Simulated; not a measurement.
zinc blende HgSe, (111) cell, strained to GaSb (held in plane at the lattice of GaSb): strain -0.72 and -0.72 % in plane, +0.60 % along the normal after relaxing.

```yaml
crystal:
  lattice:
    - [4.39486, 0.00000, 0.00000]
    - [-2.19743, 3.80606, 0.00000]
    - [0.00000, 0.00000, 10.90785]
  atoms:
    - { symbol: Hg, position: [0.00000, 0.00000, 0.00102] }
    - { symbol: Se, position: [0.00000, 0.00000, 0.24898] }
    - { symbol: Hg, position: [0.33333, 0.66667, 0.33435] }
    - { symbol: Se, position: [0.33333, 0.66667, 0.58231] }
    - { symbol: Hg, position: [0.66667, 0.33333, 0.66769] }
    - { symbol: Se, position: [0.66667, 0.33333, 0.91565] }
```

Methods: PBE (plane waves to 420 eV, PAW); PBE with spin-orbit coupling (plane waves to 420 eV, PAW); HSE06 (plane waves to 420 eV, PAW). Geometries and values that name no level are of the first. Values not marked SOC have no spin–orbit coupling. Its k-point mesh 9×9×3, Fermi–Dirac width 0.01 eV. HSE06 ran on meshes of its own (6×6×2); its edges and gaps are taken over the mesh and over extra points off it, mostly where PBE has its edges.

All levels ran on one geometry.

```tsv
level	mesh	gap (eV)	valence edge over the mean potential (eV)	conduction edge (eV)
PBE	9×9×3	under 0.05	–	–
HSE06	6×6×2	___	–	–
PBE+SOC	9×9×3	under 0.05	–	–
```

Q: Fill in the missing entries.

A: 
- HSE06, gap (eV): under 0.05
